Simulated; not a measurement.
We look at the formation energy of Sc3Si5 (P-62c) from the elements. Reaction: 3 Sc (hcp) + 5 Si (diamond) → Sc3Si5 (P-62c). Negative: the products are lower in energy. The value is per atom of the solid.

Sc3Si5 (P-62c), 16 atoms in the cell; this is a structure built by hand that this text hasn't matched to a measured one, k-point mesh 6×6×6 on the run's own vectors.
```yaml
crystal:
  lattice:
    - [6.35997, 0.00000, 0.00000]
    - [-3.17999, 5.50790, 0.00000]
    - [0.00000, 0.00000, 7.80569]
  atoms:
    - { symbol: Sc, position: [0.32814, 0.32814, 0.00000] }
    - { symbol: Si, position: [0.59156, 0.66689, 0.25000] }
    - { symbol: Sc, position: [0.00000, 0.67186, 0.00000] }
    - { symbol: Si, position: [0.00000, 0.00000, 0.25000] }
    - { symbol: Si, position: [0.33311, 0.92467, 0.25000] }
    - { symbol: Sc, position: [0.67186, 0.00000, 0.00000] }
    - { symbol: Si, position: [0.66667, 0.33333, 0.25000] }
    - { symbol: Si, position: [0.07533, 0.40844, 0.25000] }
    - { symbol: Sc, position: [0.32814, 0.32814, 0.50000] }
    - { symbol: Si, position: [0.33333, 0.66667, 0.75000] }
    - { symbol: Si, position: [0.66689, 0.59156, 0.75000] }
    - { symbol: Sc, position: [0.00000, 0.67186, 0.50000] }
    - { symbol: Si, position: [0.00000, 0.00000, 0.75000] }
    - { symbol: Si, position: [0.40844, 0.07533, 0.75000] }
    - { symbol: Sc, position: [0.67186, 0.00000, 0.50000] }
    - { symbol: Si, position: [0.92467, 0.33311, 0.75000] }
```

Sc (hcp, P6₃/mmc), 2 atoms in the cell, k-point mesh 24×24×12 on the run's own vectors. Conventional cell: a = b = 3.318 Å, c = 5.185 Å, α = β = 90.00°, γ = 120.00°.

Si (diamond, Fd-3m), 2 atoms in the cell, k-point mesh 10×10×10 on the run's own vectors. Conventional cell: a = 5.470 Å, b = 5.470 Å, c = 5.470 Å, α = 90.00°, β = 90.00°, γ = 90.00°.

Computed with an electronic-structure code (plane waves, PAW), the program's default PAW set, cutoff 420 eV, 500 eV for r2SCAN. The structures are at rest with PBE; other levels are single points on them. Neutral cells; Fermi-Dirac smearing of at most 0.10 eV in the solids, energies taken to zero width. The lattices are those relaxed with PBE, so at other levels the solids can be strained, which adds to the spread. A dispersion term (D3(BJ), or D4 for r2SCAN) was computed beside these levels and is taken off wherever the name lacks it. No zero-point or thermal terms. No structure search was made; lower ones may exist.

Question: Estimate the value that PBE returns for this input.

Answer: -0.62 eV/atom, for 3 Sc (hcp) + 5 Si (diamond) → Sc3Si5 (P-62c).

Question: What do the other levels give, and how wide is the spread?

Answer: 
```
Functional  value (eV/atom)  less PBE
----------  ---------------  --------
r2SCAN                -0.64     -0.02
```

The levels span 0.02 eV/atom, from r2SCAN (-0.64) to PBE (-0.62).

The program is a quantum-chemistry and plane-wave code.
